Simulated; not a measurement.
Tm under a change: 5 layers

The reference is Tm in the hcp (Mg type) structure (space group P6_3/mmc, No. 194; a = 3.6680 Å, c = 5.9693 Å; ferromagnetic). Axes: x lies along a and z along c of the hexagonal cell.

The change: a free-standing slab of 5 layers (5 atoms, 1 a layer) is cut normal to the z axis, with 15 Å of vacuum and the in-plane cell held at bulk.

Level of theory: PBE (PAW; 420 eV plane waves; spin-orbit coupling left out). Γ-centred 15×15×1 mesh, Fermi–Dirac width 0.05 eV, for the changed cell.

The layer's space group (with vacuum) amounts to P-6m2 (No. 187) and the shortest interatomic distance drops by 0.056 Å (3.660 Å → 3.604 Å). The magnetic state stays ferromagnetic and the largest site moment falls by 0.05 μB to 1.13 μB. The excess energy per area of both faces (slab less bulk energy over the cell's area: twice a surface energy) is 1.3 J/m² (uncertain by up to 0.07 J/m²) and the thickness between the outermost nuclei comes out as 11.78 Å. The change of the spacing d12 from its bulk value of 2.985 Å is -2.3 % and the change of the spacing d23 from its bulk value of 2.985 Å is -0.4 %.

Cost of the whole job for the changed cell (relaxation, final SCF and bands): around 26 core-minutes (rough).

Other magnetic orders, which the real material may have, were not ruled out. The 4f electrons are in the valence with no U and their state was not checked, so volumes and moments can be off. Slab and bulk use different k-meshes, which limits the precision of the excess energy. Stability against distortions was not tested.
